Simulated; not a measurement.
**Zinc-blende KI (model structure): properties by level of theory**

```tsv
level (code)	lattice constant a (Å)	enthalpy of formation (eV/atom)
LDA	7.643	(withheld)
PBE	7.989	-1.413
PBEsol	(withheld)	-1.352
r²SCAN	(withheld)	-1.574
HSE06	7.962	(withheld)
```

**Question.** Fill in the missing entries.

**Answer.** 
- LDA, enthalpy of formation (eV/atom): -1.327
- PBEsol, lattice constant a (Å): 7.852
- r²SCAN, lattice constant a (Å): 7.931
- HSE06, enthalpy of formation (eV/atom): -1.537

Caveats: exact exchange on metals is sensitive to the k mesh and can open a false gap (HSE06). The program's density-functional and Hartree–Fock values are scalar-relativistic unless marked +SOC, with PAW data made under PBE.

A model structure was made by putting elements into a prototype or built by hand; it is no filed structure, need not be a known phase, and can be a saddle point held by its symmetry.
